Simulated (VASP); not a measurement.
## ZnS: stress against strain

ZnS (wurtzite, P6_3mc, 19.215 Å³/atom and stress up to 0.29 GPa in the relaxed cell, c along z) under a strain ε along c (axis z), the other axes held. PBEsol in VASP (plane waves, PAW), 480 eV, 12×12×6 Γ-centred mesh, Gaussian smearing 0.05 eV; ions are relaxed, or left where forces stay under 0.02 eV/Å, within the symmetry of each cell. Stress is positive for a compressed cell.

Here s stands for strain and y for stress zz.

```
strain (%)  stress zz (GPa)
----------  ---------------
-3.00                     ?
-1.50                  2.64
-1.00                  1.86
-0.50                  1.10
0.00                   0.29
0.50                  -0.41
1.00                  -1.14
1.50                  -1.86
```

The 7 complete rows are fitted with a straight line, y against s. Means: s 0, y 0.354. About the means, the sum of products is -10.505 and the sum of squares of s is 7.0000; the slope is their ratio. Least squares gives y = 0.354 - 1.5007·s. Residuals (row less fit): 0.035, 0.005, -0.004, -0.064, -0.014, 0.007, 0.037; standard error 0.037 (degrees of freedom: 5). The slope gives the elastic constant C33 = 150 ± 1 GPa (± standard error of the fit, which holds the terms cut off).

Task: What does the fit predict for y at s = -3.00, and how far is the calculated value from it?

Result: y = 0.354 - 1.5007 × (-3.0) = 4.856 GPa. The calculation gives 5.06 GPa, 0.204 GPa above the prediction (2.9 % of the range of y in the table). The row lies outside the fitted rows, so this is an extrapolation. From the scatter of the fitted rows alone, a prediction at this place has a standard error of 0.058 GPa, so the miss is 3.5 times that.

A polynomial of degree 2 through the 12 other runs of the series gives 5.06 there, so most of the miss is curvature that the fit leaves out. ZnS is here the high-temperature form. Rows are the converged runs of the series near zero and its far end, less any whose ions stayed unrelaxed beside relaxed ones; series whose fitted rows scatter by over a few per cent of the range, as at a crossing or softening among them, aren't shown in this form. Most that stay on the fit to the last digits aren't either.
